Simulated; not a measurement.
H2O on alpha-Al2O3(0001), fully hydroxylated

Surface: alpha-Al2O3(0001), fully hydroxylated, (sqrt3 x sqrt3)R30 cell, 3 oxygen layers, lowest OH layer fixed; cell 8.3 x 8.3 Å at 120°; about 4 Å thick over its heavy atoms, 18 atoms held. Computed with PBE-D3(BJ) (plane waves to 420 eV, PAW). k mesh 1 x 1 x 1. The slab states were run without spin polarisation. Results hold for this slab, coverage and mesh. Barriers come from a climbing-image nudged elastic band between relaxed ends, or a saddle search from its top (force threshold 0.05 eV/Å), without zero-point or thermal terms. A partial Hessian shows a single imaginary mode at each top, within the atoms moved. The relaxed ends were reached from one prepared geometry each. The start of the second row keeps a small imaginary mode (68i cm^-1), so it isn't quite a minimum.

```json
[
 {"step": "H2O attacks the fragment of SiH4 (once exchanged) and H2 forms, starting from the surface left by an earlier step (SiH4 exchanges a ligand with a surface O-H group and H2 forms), after H2 has left", "adsorption (eV)": "-0.39", "barrier (eV)": "1.81", "reaction energy (eV)": "-0.73", "product desorption (eV)": "0.12", "outcome": "single barrier"},
 {"step": "H2O attacks the fragment of SiH4 (twice exchanged) and H2 forms, starting from the surface left by an earlier step (the surface fragment of SiH4 exchanges a second ligand with a neighbouring O-H group), after H2 has left", "adsorption (eV)": "-", "barrier (eV)": "1.12", "reaction energy (eV)": "-0.82", "product desorption (eV)": "0.12", "outcome": "single barrier"}
]
```

A negative sign marks an exothermic change. Adsorption energies are against the free molecule and the surface state that the step starts from.

The earlier step that leads to the surface of the second row:
- the surface fragment of SiH4 exchanges a second ligand with a neighbouring O-H group: barrier 1.87 eV, reaction energy 0.23 eV.
